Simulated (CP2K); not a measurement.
Worked example: self-consistent single point of GaIr (P1, 2 atoms in the cell) in CP2K.

Computed with PBEsol, GPW, DZVP-MOLOPT-SR-GTH basis, GTH-PBE potentials (GTH_POTENTIALS) (CP2K 2026.2).

The change in words: atoms moved at random. Reference geometry:
```xyz
2
Lattice="3.0285 0.0000 0.0000 0.0000 3.0285 0.0000 0.0000 0.0000 3.0285" Properties=species:S:1:pos:R:3 pbc="T T T"
Ga     0.0000     0.0000     0.0000
Ir     1.5143     1.5143     1.5143
```

Reference input (self-consistent single point, DFT PBEsol, GPW, DZVP-MOLOPT-SR-GTH basis, GTH-PBE potentials (GTH_POTENTIALS)): CUTOFF = 600 Ry; REL_CUTOFF = 50 Ry; SMEAR/METHOD = GAUSSIAN; SIGMA = 0.1 eV; KPOINTS/SCHEME = MONKHORST-PACK 9 9 9; XC_FUNCTIONAL = PBE:PBESOL; Ga/BASIS_SET = DZVP-MOLOPT-SR-GTH-q13; Ga/POTENTIAL = GTH-PBE-q13; Ir/BASIS_SET = DZVP-MOLOPT-SR-GTH-q17; Ir/POTENTIAL = GTH-PBE-q17; METHOD = GPW; EPS_DEFAULT = 1e-10. This run's input differs from it in these lines:

```diff
@@ -72,4 +72,4 @@
     &COORD
-      Ga       0.00000000     0.00000000     0.00000000
-      Ir       1.51425000     1.51425000     1.51425000
+      Ga      -0.03576961    -0.03279260    -0.03114207
+      Ir       1.55001961     1.54704260     1.54539207
     &END COORD
```

Log, with long lists cut:

```
 SCF WAVEFUNCTION OPTIMIZATION

  Step     Update method      Time    Convergence         Total energy    Change
     1 NoMix/Diag. 0.30E+00      -     1.73468502      -180.4728556899 -1.80E+02
     2 Broy./Diag. 0.30E+00      -     0.01933135      -179.9124809655  5.60E-01
     3 Broy./Diag. 0.30E+00      -     0.24767353      -179.8694027700  4.31E-02
     4 Broy./Diag. 0.30E+00      -     0.06579598      -180.0269959220 -1.58E-01
     5 Broy./Diag. 0.30E+00      -     0.06335601      -179.7706204348  2.56E-01
     6 Broy./Diag. 0.30E+00      -     0.00938066      -179.7967682915 -2.61E-02
   [... 3 lines left out ...]
    10 Broy./Diag. 0.30E+00      -     0.00002638      -179.8283381434  9.30E-04
    11 Broy./Diag. 0.30E+00      -     0.00001941      -179.8284335989 -9.55E-05
    12 Broy./Diag. 0.30E+00      -     0.00000424      -179.8284567688 -2.32E-05
    13 Broy./Diag. 0.30E+00      -     0.00000048      -179.8284550577  1.71E-06
  *** SCF run converged in    13 steps ***

  Overlap energy of the core charge distribution:               0.00000000178127
  Self energy of the core charge distribution:               -257.14763331768484
  Core Hamiltonian energy:                                     64.65909692066600
  Hartree energy:                                              33.30604073098379
  Exchange-correlation energy:                                -20.64588102483455
  Smearing free energy correction:                             -0.00007836903278
  Fermi energy:                                                 0.50418420007412

  Total energy:                                              -179.82845505772454
  Total energy (extrapolated to sigma->0):                   -179.82841587320814

                     Mulliken Population Analysis

   [... lines left out ...]

 STRESS| Analytical stress tensor [bar]
 STRESS|                        x                   y                   z
 STRESS|      x        8.71589497873E+03   1.11592398153E+04   1.06143936016E+04
 STRESS|      y        1.11592398153E+04   9.22906965814E+03   9.75088342056E+03
 STRESS|      z        1.06143936016E+04   9.75088342056E+03   9.50232893443E+03
 STRESS| 1/3 Trace                                             9.14909785710E+03
```

The run converged in 13 iterations. Against the reference run the free energy goes up by 15.4 meV/atom, the pressure goes from -0.21 to 0.91 GPa and the largest force goes from 0.000 to 0.714 eV/Å.

The starting cell comes from a database of computed structures (which also holds hypothetical and non-ambient phases and stackings), without a prior relaxation at this level. For this run, on top of that: atoms moved at random. Spin polarisation is off. Values carry the incompleteness of an atom-centred basis. The potentials were made for another functional than the one used.

Cost on one core of a shared machine: roughly 80 s.
